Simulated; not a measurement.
## Short convergence ladders for Lu (P6_3/mmc, 2 atoms in the cell)

```
CELL_PARAMETERS angstrom
      1.74125    -3.01593     0.00000
      1.74125     3.01593     0.00000
      0.00000     0.00000     5.52225
ATOMIC_POSITIONS crystal
  Lu 0.33333 0.66667 0.25000
  Lu 0.66667 0.33333 0.75000
```

Base method: PBE (plane waves, PAW).

Base settings: basis.ecutwfc = 420 eV; kpoints.mp_grid.grid = 11 11 6; hamiltonian.xc = pbe; hamiltonian.pseudopotentials = {kind: paw} (the program's default PAW files); scf.occupations.method = gaussian; scf.occupations.width = 0.1 eV.

The count of work is k-points × plane waves × bands × iterations; it is no time. Core times come from one kind of shared machine, to one figure; runs under 30 s give none.

**Zone-centre phonons against the cutoff**

In this ladder: phonons.method = dfpt.

The mesh stays at the base's, so the ladder's end is converged at best in this setting alone.

Frequencies are those of the unrelaxed cell, without the LO-TO term of polar crystals.

Only quantities that move along the ladder and can be compared are tabulated.

| basis.ecutwfc | highest zone-centre frequency (cm⁻¹) | core time / last (rough) |
|---|---|---|
| 210 eV | 139.6 | – |
| 250 eV | 94.4 | – |
| 295 eV | 117.8 | – |
| 355 eV | 116.9 | 0.5 |
| 505 eV | 116.9 | 0.8 |
| 630 eV | 116.8 | 1 |

Coarsest basis.ecutwfc that holds the highest zone-centre frequency within 10 cm⁻¹ of the last step, with all finer ones: 295 eV; the step before is off by 22 cm⁻¹.

**The q mesh of the phonons**

In this ladder: kpoints.mp_grid.grid = 12 12 6; phonons.method = dfpt.

Only quantities that move along the ladder and can be compared are tabulated.

Thermal sums run over frequencies interpolated from this q mesh.

| phonons.qmesh | zero-point energy (meV/atom) | vibrational free energy at 300 K (meV/atom) | core time / last (rough) |
|---|---|---|---|
| 1 1 1 | 10.92 | -102.93 | 0.05 |
| 2 2 2 | 15.03 | -76.04 | 0.2 |
| 3 3 3 | 14.90 | -76.85 | 1 |

Coarsest phonons.qmesh that holds the zero-point energy within 1 meV/atom of the last step, with all finer ones: 2 2 2, at about 0.2 of the last step's time; the step before is off by 4.0 meV/atom.

Coarsest phonons.qmesh that holds the vibrational free energy at 300 K within 2 meV/atom of the last step, with all finer ones: 2 2 2, at about 0.2 of the last step's time; the step before is off by 26 meV/atom.

**The size of a vacancy's supercell**

On Lu (P6_3/mmc, 2 atoms in the cell), and larger cells.

Steps: 1 x 1 x 1 supercell, one Lu atom taken out, nothing relaxed; 2 x 1 x 1 supercell, one Lu atom taken out, nothing relaxed; and so on, with the mesh thinned in proportion.

Only quantities that move along the ladder and can be compared are tabulated.

```tsv
atoms	unrelaxed vacancy energy (eV)	count of work / last
2	1.441	0.065
4	1.916	0.54
8	2.234	0.44
16	2.020	1.0
```

Smallest size that holds the unrelaxed vacancy energy within 0.05 eV: not settled: the last two steps still differ by 0.21 eV, over half the tolerance, so the ladder does not show it.

On the base run: the starting cell has typed, rounded lattice constants, without a prior relaxation at this level. Its lattice was rescaled by up to half a per cent.

Left out of this page: 2 runs of the series stopped by limits of time or memory.

Keys are those of the program.
